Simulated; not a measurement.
Structure of amorphous Al30O49 on hcp Ru (0001) (periodic cell): The frame is taken from a snapshot of dynamics held at 1350 K (mean kinetic temperature of the stretch 1328 K), run with the CHGNet potential and a short-range wall. O atoms were pushed apart under 1.9 Å during the dynamics, to hinder bonds among them. The film was packed at a set density and make-up, and crystal atoms are held in the hot stages. The stretch lasted under a few ps.

```xyz
127
Lattice="8.1642 0.0000 0.0000 0.0000 9.4272 0.0000 0.0000 0.0000 20.2264" Properties=species:S:1:pos:R:3 pbc="T T T"
Ru     1.1643     0.8925     0.1155
Ru     0.0851     3.6726     0.1477
Ru     1.6059     5.6969     0.3731
Ru     7.6813     8.1182     0.3026
Ru     4.2707     1.0976     0.1966
Ru     2.8348     3.2615    19.9323
Ru     4.3122     5.3441     0.1008
Ru     2.6259     8.5971     0.1526
Ru     6.7837     0.7873     0.0108
Ru     5.5015     3.2284     0.3017
Ru     6.9620     5.3323     0.3281
Ru     5.3722     7.7644     0.5189
Ru     0.1440     1.5551     2.3163
Ru     1.5132     3.9891     1.9882
Ru     0.0400     6.3844     2.3935
Ru     1.4385     8.2593     2.3001
Ru     2.6246     1.3597     2.1728
Ru     4.1061     4.0592     2.4100
Ru     2.9285     6.3350     2.3300
Ru     4.1303     8.7265     2.5982
Ru     5.6060     1.3823     2.5169
Ru     6.8547     3.6487     2.4177
Ru     5.6241     6.3832     2.6279
Ru     7.3550     8.8572     2.9498
Ru     1.4720     0.5422     4.4368
Ru     8.1414     2.8567     4.5414
Ru     1.5302     5.1806     4.4678
Ru     0.0136     7.3118     4.7767
Ru     4.0597     0.5301     4.6124
Ru     2.7884     2.7963     4.1066
Ru     4.1938     5.4001     4.4710
Ru     2.7683     7.8561     4.7771
Ru     6.7108     0.8190     4.8866
Ru     5.5609     2.9106     4.4156
Ru     6.9692     5.1731     4.8478
Ru     5.6912     7.6690     4.9490
Ru     0.0817     1.5776     6.8827
Ru     1.2335     3.9354     6.5997
Ru     0.0308     6.3734     6.8767
Ru     1.3826     8.5246     6.9570
Ru     2.3954     1.7366     6.4958
Ru     3.7691     3.7243     6.9510
Ru     2.8705     6.0248     6.5418
Ru     3.9783     8.5673     6.9865
Ru     5.3916     1.5273     6.8295
Ru     6.7040     3.6836     6.9750
Ru     5.6313     5.8706     6.9621
Ru     6.6903     8.8182     6.9415
Al     0.7788     7.7171    12.9189
Al     4.9643     0.5633    11.8086
Al     1.5977     8.2532    17.6864
Al     4.2645     2.3386     9.2795
Al     2.1092     7.4682     9.9950
Al     5.0956     5.0302    10.5320
Al     3.3208     1.1722    17.4152
Al     1.4516     2.7318     9.6749
Al     5.1269     7.4253     9.5787
Al     2.4959     0.5101    14.2692
Al     2.8523     2.4609    12.3612
Al     4.7012     5.0139    13.9175
Al     0.4156     4.1952    12.3551
Al     7.6832     5.7594    14.7910
Al     5.2085     6.2141    17.8713
Al     6.6717     2.4211    10.0851
Al     3.8036     7.3973    15.7025
Al     7.0235     8.3997    17.7476
Al     3.9490     7.1891    12.2191
Al     2.1431     3.5063    14.8846
Al     7.7997     5.2472     9.8155
Al     2.1792     5.3634    17.1372
Al     4.7751     3.5823    17.1731
Al     8.0954     9.0773    10.0555
Al     8.0038     1.2088    12.6242
Al     7.8576     4.6490    17.2074
Al     6.8479     2.7105    14.9638
Al     5.3064     0.5564    15.0049
Al     0.3258     1.3438    17.0370
Al     7.5086     8.7306    15.0593
O      3.2852     3.7405    13.5363
O      6.2913     4.5176    14.5305
O      0.4065     6.7126     9.9952
O      6.1773     5.9932     9.6219
O      4.0860     8.4500     8.9082
O      0.4235     9.0610    11.6931
O      3.1238     4.2178    16.1005
O      7.2544     7.3815    14.0339
O      3.0254     9.0434    18.2688
O      6.8774     0.9474    14.3220
O      0.4505     7.7080    18.8131
O      6.1105     4.5919    17.7603
O      4.9704     8.3261    11.2846
O      4.9451     5.4263    12.2091
O      2.0840     1.8460    15.4590
O      5.4891     7.8304    18.5912
O      5.1443     3.3914    10.1301
O      7.6937     6.3419    16.5910
O      2.8385     2.4207     8.6539
O      0.2762     5.8716    12.7706
O      3.7288     9.1794    15.5783
O      1.7503     3.5240    11.4483
O      3.6833     6.2127     9.9597
O      6.1881     8.7008    16.2701
O      1.5481     9.1219     9.5383
O      1.7197     1.5779    18.0491
O      2.1795     7.0475    16.4622
O      3.6181     5.3276    18.3183
O      6.4956     1.2677    11.4377
O      5.0239     2.1083    15.9022
O      4.2237     0.7052    13.4467
O      1.1786     8.8168    14.1449
O      1.6416     1.4532    12.8884
O      8.0838     1.5574     9.3412
O      7.3938     3.9930    11.0247
O      0.9930     4.6075    18.3008
O      7.3247     0.6498    18.1583
O      3.8072     1.6584    10.8438
O      4.2862     2.4457    18.3048
O      7.9537     2.9092    13.4402
O      5.6034     1.3995     8.8163
O      0.4588     9.2429    16.4382
O      4.8511     6.1448    16.2226
O      2.3630     7.6730    11.8846
O      7.5092     2.8011    16.5721
O      0.8713     4.6828    15.3770
O      0.5336     4.2158     8.8034
O      6.7642     8.3300     8.9388
O      4.0987     6.7498    13.9505
```

All values below come from PBE, scalar-relativistic without spin-orbit coupling (plane waves to 420 eV, PAW). Sampling: a 2×2×1 Γ-centred mesh; Fermi-Dirac width 0.1 eV; no spin polarisation.

What static pressure (without the ions' kinetic part) does the frame have on this sampling and cutoff?

49.5 kbar

Give the DFT forces beside those of the CHGNet potential, and the mean absolute difference of the components.


| atom | Fx | Fy | Fz | Fx CHGNet | Fy CHGNet | Fz CHGNet |
|---|---|---|---|---|---|---|
| Ru1 | -0.03 | 2.50 | -0.65 | 0.26 | 1.86 | -0.76 |
| Ru2 | 1.77 | -5.98 | -1.55 | 1.57 | -4.96 | -1.76 |
| Ru3 | -0.41 | 1.71 | -2.10 | 0.45 | 1.75 | -1.11 |
| Ru4 | 2.59 | -1.82 | 2.05 | 1.89 | -1.26 | 1.64 |
| Ru5 | 0.19 | -1.12 | 1.19 | -0.51 | -0.49 | 0.52 |
| Ru6 | -0.47 | -0.45 | 1.07 | 0.28 | -0.64 | 1.32 |
| Ru7 | -1.05 | 1.70 | 1.07 | -1.21 | 0.41 | 0.90 |
| Ru8 | 1.84 | -1.76 | 0.34 | 1.23 | -1.59 | 0.22 |
| Ru9 | -0.22 | 1.62 | 0.19 | -0.34 | 1.63 | 0.46 |
| Ru10 | -0.01 | -0.73 | 0.87 | -0.09 | -0.67 | 0.42 |
| Ru11 | -3.16 | 4.94 | 1.76 | -2.41 | 4.33 | 0.64 |
| Ru12 | -1.03 | 0.25 | -0.43 | -1.04 | 0.32 | 0.15 |
| Ru13 | -1.15 | 0.33 | -1.17 | -0.41 | 0.34 | -0.52 |
| Ru14 | 0.44 | -1.16 | 3.57 | 0.30 | -1.01 | 2.33 |
| Ru15 | -0.73 | -2.65 | -0.06 | -0.83 | -2.42 | -0.04 |
| Ru16 | 1.94 | 2.71 | 0.37 | 1.16 | 1.82 | 0.13 |
| Ru17 | 1.47 | 0.84 | -0.62 | 1.22 | 0.40 | -0.62 |
| Ru18 | 1.76 | -1.89 | -1.46 | 0.68 | -1.13 | -1.18 |
| Ru19 | 1.40 | -0.32 | 0.62 | 0.91 | -0.06 | 0.33 |
| Ru20 | -0.27 | -2.59 | -2.41 | 0.33 | -1.24 | -0.91 |
| Ru21 | -0.60 | 0.14 | -1.71 | -0.58 | -0.05 | -1.45 |
| Ru22 | 1.15 | 2.70 | -0.82 | 0.28 | 1.82 | 0.26 |
| Ru23 | -0.19 | -0.76 | -0.63 | 0.64 | -0.21 | -0.42 |
| Ru24 | -2.61 | -1.96 | -0.56 | -2.68 | -0.80 | -0.99 |
| Ru25 | -1.71 | 0.69 | -0.05 | -1.40 | -0.51 | 0.32 |
| Ru26 | 1.58 | 1.15 | 0.85 | 1.21 | 0.67 | 0.39 |
| Ru27 | -0.43 | 0.83 | -0.54 | 0.18 | 0.26 | -0.54 |
| Ru28 | 2.20 | 2.99 | 0.06 | 1.59 | 2.15 | -0.01 |
| Ru29 | 1.01 | 2.17 | 2.47 | 0.60 | 1.33 | 1.38 |
| Ru30 | -1.02 | 1.03 | 2.20 | -0.20 | 0.97 | 1.50 |
| Ru31 | 0.44 | -0.06 | 1.80 | 0.39 | -0.14 | 1.43 |
| Ru32 | 0.06 | -2.26 | -0.63 | -0.37 | -1.66 | -0.59 |
| Ru33 | 1.38 | -1.33 | 0.05 | 1.52 | -1.18 | -0.56 |
| Ru34 | -2.36 | 2.51 | 2.58 | -1.92 | 1.86 | 1.84 |
| Ru35 | -0.88 | -0.50 | -0.59 | -0.66 | -0.62 | -0.73 |
| Ru36 | -2.45 | 0.47 | -0.40 | -1.36 | -0.27 | -0.08 |
| Ru37 | -1.61 | -1.11 | -0.24 | -0.61 | -0.82 | 0.15 |
| Ru38 | -0.87 | 1.16 | 0.16 | -0.78 | 0.95 | -0.04 |
| Ru39 | 0.35 | -0.80 | 1.03 | 0.24 | -0.50 | 1.02 |
| Ru40 | -0.17 | -0.03 | -0.66 | 0.04 | 0.37 | 0.00 |
| Ru41 | 2.65 | -2.24 | -0.37 | 1.07 | -1.72 | -0.16 |
| Ru42 | 0.95 | 1.01 | -1.25 | 1.06 | 0.91 | -1.54 |
| Ru43 | -0.50 | 0.69 | 1.03 | -0.20 | 0.91 | 0.53 |
| Ru44 | 0.47 | -0.42 | -0.96 | -0.07 | -0.17 | -0.28 |
| Ru45 | -0.90 | 0.04 | -0.57 | -0.93 | 0.38 | -0.01 |
| Ru46 | -0.07 | -0.08 | -1.62 | -0.05 | 0.14 | -0.82 |
| Ru47 | -0.86 | 0.89 | -1.42 | -0.64 | 0.63 | -0.83 |
| Ru48 | 1.13 | -2.36 | 1.21 | 0.74 | -1.56 | 0.93 |
| Al49 | -0.76 | -2.25 | -2.95 | -0.62 | -1.98 | -2.80 |
| Al50 | -2.00 | 0.02 | -1.60 | -1.81 | 0.29 | -1.06 |
| Al51 | 0.43 | 0.19 | -2.26 | 0.03 | 0.19 | -1.77 |
| Al52 | 2.22 | -3.05 | 0.65 | 3.11 | -2.58 | 1.59 |
| Al53 | 0.35 | -0.43 | 0.32 | -0.14 | -0.30 | 0.34 |
| Al54 | -2.21 | 0.51 | 0.99 | -1.78 | 0.44 | 0.76 |
| Al55 | -0.43 | 0.08 | -0.46 | -0.24 | 0.13 | -0.27 |
| Al56 | -2.37 | 1.00 | -0.56 | -2.01 | 0.75 | -0.46 |
| Al57 | 3.23 | -0.09 | 1.11 | 2.74 | -0.42 | 1.25 |
| Al58 | -0.18 | 0.61 | 0.89 | -0.14 | 0.65 | 0.75 |
| Al59 | 2.18 | 0.82 | -3.04 | 1.89 | 0.76 | -2.55 |
| Al60 | -0.64 | 0.84 | -0.31 | -0.49 | 0.35 | 0.08 |
| Al61 | -1.61 | 0.65 | -0.29 | -1.22 | 0.38 | -0.02 |
| Al62 | -0.47 | 1.32 | -0.84 | -0.46 | 0.99 | -0.57 |
| Al63 | 0.16 | -0.76 | 1.24 | 0.35 | -0.55 | 0.55 |
| Al64 | 0.28 | 0.13 | -0.80 | 0.37 | 0.08 | -0.68 |
| Al65 | -0.06 | -0.49 | -1.42 | -0.03 | -0.55 | -1.28 |
| Al66 | -0.06 | -0.72 | 1.02 | 0.43 | -1.03 | 0.62 |
| Al67 | 1.67 | -2.24 | 0.28 | 1.49 | -1.77 | 0.32 |
| Al68 | -0.34 | -0.24 | 1.45 | -0.39 | -0.16 | 0.88 |
| Al69 | -0.64 | 1.03 | -0.17 | -0.51 | 0.90 | -0.27 |
| Al70 | 1.30 | -0.68 | -0.07 | 1.03 | -0.79 | 0.03 |
| Al71 | -0.77 | 1.25 | -2.56 | -0.69 | 1.27 | -2.69 |
| Al72 | -1.83 | -0.48 | -2.98 | -1.15 | -0.50 | -2.49 |
| Al73 | 0.71 | -0.57 | 0.18 | 0.69 | -0.48 | 0.11 |
| Al74 | -2.50 | -0.78 | -0.97 | -2.17 | -0.61 | -0.91 |
| Al75 | -0.35 | 2.29 | -0.84 | -0.46 | 1.82 | -0.80 |
| Al76 | -3.42 | -0.47 | 2.56 | -2.91 | -0.42 | 2.04 |
| Al77 | -0.01 | 4.25 | 1.92 | 0.22 | 3.74 | 1.39 |
| Al78 | 2.86 | -0.59 | 1.08 | 2.20 | -0.36 | 0.96 |
| O79 | 0.77 | -0.08 | 0.20 | 0.62 | -0.06 | 0.20 |
| O80 | -0.06 | -0.99 | 0.73 | 0.22 | -0.54 | 0.53 |
| O81 | 3.21 | 1.87 | 0.37 | 2.89 | 1.95 | 0.49 |
| O82 | 0.20 | -0.83 | -0.40 | 0.15 | -0.90 | 0.10 |
| O83 | -3.53 | 2.71 | -2.64 | -3.08 | 2.36 | -2.59 |
| O84 | -3.39 | 0.87 | 2.66 | -3.46 | 0.72 | 2.85 |
| O85 | 2.46 | -0.06 | 1.94 | 2.13 | 0.06 | 1.85 |
| O86 | 0.11 | 0.57 | -0.01 | 0.29 | 0.41 | 0.03 |
| O87 | 1.19 | -1.04 | -0.59 | 1.12 | -0.94 | -0.26 |
| O88 | 1.04 | -1.10 | -0.90 | 0.97 | -0.63 | -0.68 |
| O89 | -1.45 | -0.37 | -1.20 | -1.21 | -0.35 | -1.20 |
| O90 | 0.37 | -0.20 | 0.24 | 0.28 | -0.16 | 0.42 |
| O91 | 0.45 | -0.87 | 0.91 | 0.43 | -0.75 | 0.80 |
| O92 | -0.27 | 0.48 | -0.83 | -0.26 | 0.60 | -1.06 |
| O93 | -0.01 | -0.97 | 0.07 | -0.11 | -0.77 | 0.01 |
| O94 | 0.96 | -1.16 | -0.60 | 0.73 | -0.95 | -0.37 |
| O95 | 2.28 | 3.55 | 1.24 | 2.06 | 3.21 | 0.98 |
| O96 | -0.58 | 0.00 | -0.25 | -0.52 | -0.10 | -0.51 |
| O97 | -5.75 | 1.12 | -2.34 | -6.28 | 0.50 | -1.89 |
| O98 | 1.41 | -0.67 | 1.31 | 1.15 | -0.59 | 1.08 |
| O99 | -0.64 | 0.17 | 0.32 | -0.58 | -0.05 | 0.25 |
| O100 | 0.58 | -0.86 | -2.80 | 0.51 | -0.35 | -2.40 |
| O101 | 0.02 | 0.27 | 0.93 | 0.14 | 0.17 | 0.94 |
| O102 | -1.52 | 1.34 | -3.73 | -1.53 | 1.22 | -3.31 |
| O103 | 1.87 | -1.68 | -2.28 | 1.84 | -1.50 | -2.33 |
| O104 | -0.67 | 1.18 | 0.79 | -0.74 | 1.25 | 0.21 |
| O105 | 0.68 | -0.29 | 0.83 | 0.99 | -0.19 | 0.41 |
| O106 | 0.68 | 0.31 | 0.52 | 0.39 | 0.59 | -0.15 |
| O107 | 1.59 | 0.43 | 1.67 | 1.42 | 0.24 | 1.47 |
| O108 | 1.21 | 0.78 | -1.03 | 1.09 | 0.68 | -0.80 |
| O109 | 0.45 | 0.50 | -0.73 | 0.32 | 0.43 | -0.62 |
| O110 | -0.33 | -0.41 | 1.41 | -0.36 | -0.16 | 1.55 |
| O111 | 0.40 | -1.27 | 0.92 | 0.30 | -1.20 | 0.87 |
| O112 | 1.64 | 1.36 | 1.38 | 1.14 | 1.14 | 1.35 |
| O113 | -0.43 | -0.67 | -0.62 | -0.40 | -0.63 | -0.33 |
| O114 | 1.18 | 0.36 | -0.15 | 1.10 | 0.47 | -0.81 |
| O115 | -1.64 | 0.81 | 2.86 | -1.48 | 0.83 | 2.37 |
| O116 | -1.31 | -1.36 | 4.48 | -1.06 | -1.46 | 3.92 |
| O117 | -1.40 | -2.01 | 1.06 | -1.31 | -1.69 | 0.69 |
| O118 | -0.24 | -0.05 | 0.11 | -0.30 | -0.03 | 0.19 |
| O119 | 0.97 | 0.00 | 0.36 | 0.76 | 0.02 | 0.37 |
| O120 | 1.19 | -4.07 | -0.82 | 1.20 | -3.87 | -0.97 |
| O121 | -0.21 | 1.05 | -0.85 | -0.27 | 0.98 | -0.86 |
| O122 | -0.73 | -0.75 | -0.15 | -0.58 | -0.90 | -0.17 |
| O123 | 1.52 | 0.12 | -0.32 | 1.34 | 0.34 | -0.09 |
| O124 | -0.58 | -0.13 | -0.17 | -0.54 | -0.14 | -0.13 |
| O125 | 1.74 | -2.30 | -0.84 | 1.64 | -1.94 | -0.28 |
| O126 | 0.14 | 1.36 | 0.97 | 0.05 | 0.91 | 0.87 |
| O127 | -1.30 | 1.14 | 1.34 | -1.13 | 0.98 | 1.13 |
(forces in eV/Å)
Mean absolute difference 0.302 eV/Å against an r.m.s. DFT component of 1.49 eV/Å.
